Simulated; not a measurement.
bcc Mo (0 0 1) on polar orthorhombic HfO2 (1 0 0), one O vacancy in the substrate about 2 Å from each interface (film strained to the substrate, started from cuts of the bulks and a machine-learned relaxation; slabs Hf20O42 and Mo30, which can lie off the formulas)

A periodic stack without vacuum, bcc Mo (0 0 1) on polar orthorhombic HfO2 (1 0 0), one O vacancy in the substrate about 2 Å from each interface (film strained to the substrate, started from cuts of the bulks and a machine-learned relaxation; slabs Hf20O42 and Mo30, which can lie off the formulas): substrate slab Hf20O42, film Mo30, surface cells [[-1, 1], [-1, -1]] and [[-2, 1], [-1, -2]], film strained by +1.4 and +2.1 %, outermost planes O/O and Mo/Mo as cut, which need not be the usual terminations and can put a slab off its formula.

The start was prepared with a machine-learned potential, and the result is one local minimum, with the in-plane cell held and forces under 0.04 eV/Å; the film can end far from its bulk form.

Computed with PBE (plane waves to 420 eV, PAW). No spin–orbit coupling; the runs are not spin-polarised; PBE gaps are too small against experiment. Its k-point mesh 4×4×1, Fermi–Dirac width 0.05 eV.

- interface area = 51.7 Å²
- period = 24.08 Å
- heights between the nearest atoms of the two slabs at the two interfaces = 1.76 and 1.36 Å
- Hf–Mo contacts across the interfaces within 1.22 times the sum of covalent radii = 23, mean 3.52 Å
- Mo–O contacts across the interfaces within 1.22 times the sum of covalent radii = 15, mean 2.15 Å

```yaml
crystal:
  lattice:
    - [7.19120, 0.00059, 0.07554]
    - [-0.04541, 7.19131, -0.04566]
    - [2.66718, -3.15680, 24.13425]
  atoms:
    - { symbol: Hf, position: [0.24671, 0.01917, 0.08562] }
    - { symbol: Hf, position: [0.80878, 0.52787, 0.08422] }
    - { symbol: Hf, position: [0.46472, 0.80092, 0.18875] }
    - { symbol: Hf, position: [0.95599, 0.30180, 0.18556] }
    - { symbol: Hf, position: [0.73491, 0.98791, 0.08082] }
    - { symbol: Hf, position: [0.32075, 0.46891, 0.07738] }
    - { symbol: Hf, position: [0.42905, 0.29805, 0.19992] }
    - { symbol: Hf, position: [0.93623, 0.80456, 0.20174] }
    - { symbol: O, position: [0.04127, 0.01650, 0.16007] }
    - { symbol: O, position: [0.49827, 0.52343, 0.15061] }
    - { symbol: O, position: [0.81198, 0.25694, 0.11049] }
    - { symbol: O, position: [0.69898, 0.24099, 0.22232] }
    - { symbol: O, position: [0.20359, 0.75013, 0.22328] }
    - { symbol: O, position: [0.59057, 0.40855, 0.03742] }
    - { symbol: O, position: [0.01291, 0.93036, 0.05132] }
    - { symbol: O, position: [0.52283, 0.03322, 0.03692] }
    - { symbol: O, position: [0.07436, 0.53359, 0.04751] }
    - { symbol: O, position: [0.24096, 0.21714, 0.02894] }
    - { symbol: O, position: [0.74269, 0.72204, 0.02911] }
    - { symbol: O, position: [0.24188, 0.28662, 0.13454] }
    - { symbol: O, position: [0.74434, 0.79192, 0.13697] }
    - { symbol: O, position: [0.46806, 0.03024, 0.14702] }
    - { symbol: O, position: [0.97332, 0.54831, 0.15281] }
    - { symbol: Hf, position: [0.15376, 0.12084, 0.31273] }
    - { symbol: Hf, position: [0.65393, 0.62761, 0.31163] }
    - { symbol: Hf, position: [0.36388, 0.91586, 0.41038] }
    - { symbol: Hf, position: [0.86942, 0.42102, 0.40657] }
    - { symbol: Hf, position: [0.64598, 0.10421, 0.29875] }
    - { symbol: Hf, position: [0.14732, 0.60021, 0.29676] }
    - { symbol: Hf, position: [0.35521, 0.41308, 0.42445] }
    - { symbol: Hf, position: [0.84671, 0.90818, 0.42329] }
    - { symbol: O, position: [0.94361, 0.13040, 0.38512] }
    - { symbol: O, position: [0.44218, 0.63159, 0.38384] }
    - { symbol: O, position: [0.21644, 0.85597, 0.33710] }
    - { symbol: O, position: [0.70904, 0.36214, 0.33576] }
    - { symbol: O, position: [0.61881, 0.34527, 0.44757] }
    - { symbol: O, position: [0.10667, 0.88046, 0.45521] }
    - { symbol: O, position: [0.43670, 0.52323, 0.26839] }
    - { symbol: O, position: [0.92925, 0.02264, 0.27377] }
    - { symbol: O, position: [0.40426, 0.08069, 0.25874] }
    - { symbol: O, position: [0.90342, 0.57734, 0.25908] }
    - { symbol: O, position: [0.15795, 0.31552, 0.24212] }
    - { symbol: O, position: [0.65667, 0.81603, 0.24472] }
    - { symbol: O, position: [0.14465, 0.39920, 0.34996] }
    - { symbol: O, position: [0.64321, 0.90377, 0.35380] }
    - { symbol: O, position: [0.38391, 0.15701, 0.37082] }
    - { symbol: O, position: [0.89455, 0.66363, 0.36641] }
    - { symbol: Hf, position: [0.07774, 0.13888, 0.53302] }
    - { symbol: Hf, position: [0.57247, 0.73802, 0.53272] }
    - { symbol: Hf, position: [0.56797, 0.21817, 0.52118] }
    - { symbol: Hf, position: [0.04948, 0.64739, 0.52311] }
    - { symbol: O, position: [0.14063, 0.90357, 0.56475] }
    - { symbol: O, position: [0.34381, 0.62255, 0.49596] }
    - { symbol: O, position: [0.83740, 0.12169, 0.50036] }
    - { symbol: O, position: [0.31977, 0.18291, 0.48518] }
    - { symbol: O, position: [0.80966, 0.66297, 0.47360] }
    - { symbol: O, position: [0.07917, 0.42608, 0.45685] }
    - { symbol: O, position: [0.57346, 0.91987, 0.46328] }
    - { symbol: O, position: [0.04736, 0.41555, 0.56685] }
    - { symbol: O, position: [0.52495, 0.01263, 0.57170] }
    - { symbol: O, position: [0.53046, 0.47585, 0.56605] }
    - { symbol: O, position: [0.80799, 0.73737, 0.57453] }
    - { symbol: Mo, position: [0.66485, 0.47574, 0.71125] }
    - { symbol: Mo, position: [0.86304, 0.08397, 0.71088] }
    - { symbol: Mo, position: [0.26316, 0.27934, 0.70975] }
    - { symbol: Mo, position: [0.46299, 0.87418, 0.71060] }
    - { symbol: Mo, position: [0.06739, 0.68013, 0.71051] }
    - { symbol: Mo, position: [0.56380, 0.12575, 0.65233] }
    - { symbol: Mo, position: [0.79210, 0.76077, 0.65610] }
    - { symbol: Mo, position: [0.16472, 0.96218, 0.64770] }
    - { symbol: Mo, position: [0.41611, 0.52873, 0.64924] }
    - { symbol: Mo, position: [0.99753, 0.37279, 0.65053] }
    - { symbol: Mo, position: [0.61268, 0.53790, 0.84184] }
    - { symbol: Mo, position: [0.81157, 0.13915, 0.84135] }
    - { symbol: Mo, position: [0.20828, 0.33938, 0.84067] }
    - { symbol: Mo, position: [0.40905, 0.93637, 0.84075] }
    - { symbol: Mo, position: [0.01304, 0.73845, 0.84154] }
    - { symbol: Mo, position: [0.53394, 0.20834, 0.77893] }
    - { symbol: Mo, position: [0.73683, 0.80952, 0.78029] }
    - { symbol: Mo, position: [0.13431, 0.00861, 0.77800] }
    - { symbol: Mo, position: [0.33693, 0.60893, 0.77903] }
    - { symbol: Mo, position: [0.93772, 0.41218, 0.77920] }
    - { symbol: Mo, position: [0.55757, 0.59046, 0.97268] }
    - { symbol: Mo, position: [0.72388, 0.20473, 0.97018] }
    - { symbol: Mo, position: [0.16432, 0.38977, 0.96838] }
    - { symbol: Mo, position: [0.37273, 0.00196, 0.96581] }
    - { symbol: Mo, position: [0.96615, 0.81057, 0.96977] }
    - { symbol: Mo, position: [0.48496, 0.26677, 0.90531] }
    - { symbol: Mo, position: [0.69187, 0.86783, 0.90691] }
    - { symbol: Mo, position: [0.07560, 0.06916, 0.90750] }
    - { symbol: Mo, position: [0.28474, 0.67164, 0.90986] }
    - { symbol: Mo, position: [0.88608, 0.46819, 0.90848] }
```
